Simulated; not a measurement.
**LiCl: pressure series**

The reference is LiCl in the rock salt structure (space group Fm-3m, No. 225; a = 5.150 Å).

Cell and atoms are relaxed at each pressure. The valence band is very flat near Γ: at 0 GPa its top lies slightly off Γ, only 3 meV above the level at Γ. So small a difference is ignored here, and such a top is counted as lying at Γ.

Calculations: PBE, PAW, 420 eV (without spin-orbit coupling).

Computed cases, in order: pressure −2 GPa; pressure −1 GPa; 0 GPa (base); pressure 0.3 GPa; pressure 0.7 GPa; pressure 1.5 GPa; pressure 3 GPa; pressure 5 GPa; pressure 7.5 GPa; pressure 10 GPa.

**Question.** Between which two neighbouring cases does the gap turn between direct and indirect?

**Answer.** Between pressure 3 GPa (6.73 eV, direct at Γ) and pressure 5 GPa (6.84 eV, indirect, Γ → L). The whole series: pressure −2 GPa: 5.86 eV, direct at Γ; pressure −1 GPa: 6.07 eV, direct at Γ; 0 GPa (base): 6.26 eV, direct at Γ; pressure 0.3 GPa: 6.31 eV, direct at Γ; pressure 0.7 GPa: 6.38 eV, direct at Γ; pressure 1.5 GPa: 6.51 eV, direct at Γ; pressure 3 GPa: 6.73 eV, direct at Γ; pressure 5 GPa: 6.84 eV, indirect, Γ → L; pressure 7.5 GPa: 6.87 eV, indirect, K–Γ (78 % along) → L; pressure 10 GPa: 6.90 eV, indirect, K–Γ (78 % along) → L. What turns the gap indirect is the conduction minimum, which changes from Γ to L. The valence top lies slightly off Γ, on the line K–Γ, already at 0 GPa, so the change of its label between 5 and 7.5 GPa comes from the counting rule above and marks no jump of the top.

Load acts through the strain it causes; cell and atoms are relaxed under it. Stability against distortions was not tested. Competing high-pressure phases were not computed.
